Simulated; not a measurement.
Consider the following.

End structure of the (100) surface of germanium, 2 pairs of surface atoms bonded, F on every dangling bond (bottom of the slab: built like the top, H on every dangling bond, free):

```xyz
44
Lattice="8.1459 0.0000 0.0000 0.0000 8.1459 0.0000 0.0000 0.0000 31.0000" Properties=species:S:1:pos:R:3 pbc="T T T"
Ge     0.0063     7.3738     9.8146
Ge     0.0063     4.8450     9.8146
Ge     4.0666     7.3738     9.8146
Ge     4.0666     4.8450     9.8146
Ge     2.0365     4.1881    11.0927
Ge     2.0365    -0.1152    11.0927
Ge     6.1094     4.1865    11.0668
Ge     6.1094    -0.1135    11.0668
Ge     2.0365     2.0365    12.4224
Ge     2.0365     6.1094    12.6660
Ge     6.1094     2.0365    12.3931
Ge     6.1094     6.1094    12.6339
Ge     4.0888     6.1094    14.0309
Ge     4.0884     2.0365    13.8970
Ge    -0.0159     6.1094    14.0309
Ge    -0.0155     2.0365    13.8970
Ge     4.0729     4.0729    15.4039
Ge     4.0729     0.0000    15.4039
Ge     0.0000     4.0729    15.4039
Ge     0.0000     0.0000    15.4039
Ge     6.1094     0.0211    16.8940
Ge     6.1094     4.0518    16.8940
Ge     2.0365     0.0226    16.7898
Ge     2.0365     4.0503    16.7898
Ge     6.1094     6.1094    18.3507
Ge     6.1094     2.0365    18.3909
Ge     2.0365     6.1094    18.1686
Ge     2.0365     2.0365    18.2147
Ge     0.0686     2.0365    19.7560
Ge     0.0718     6.1094    19.7177
Ge     4.0043     2.0365    19.7560
Ge     4.0012     6.1094    19.7177
Ge     0.7524    -0.0090    20.9880
Ge     0.7524     4.0819    20.9880
Ge     3.3206    -0.0090    20.9880
Ge     3.3206     4.0819    20.9880
H      0.0208     7.9040     8.3513
H      0.0208     4.3148     8.3513
H      4.0521     7.9040     8.3513
H      4.0521     4.3148     8.3513
F      0.1260    -0.0302    22.6337
F      0.1260     4.1031    22.6337
F      3.9469    -0.0302    22.6337
F      3.9469     4.1031    22.6337
```

Model: 44-atom slab, 14.7 Å thick at the start with caps and adatoms, 4x4x1 mesh, Fermi-Dirac 0.025 eV, dipole correction, 4 atoms held, the rest relaxed; symmetry of the start imposed; no spin, no spin-orbit, no U. It is one candidate, not shown to be the stable structure of the face.

Task: Predict the highest filled level below the top vacuum level from the program with PBE.

Result: 7.07 eV

Task: Predict the gap of the slab on its k-mesh from PBE.

Result: 0.64 eV
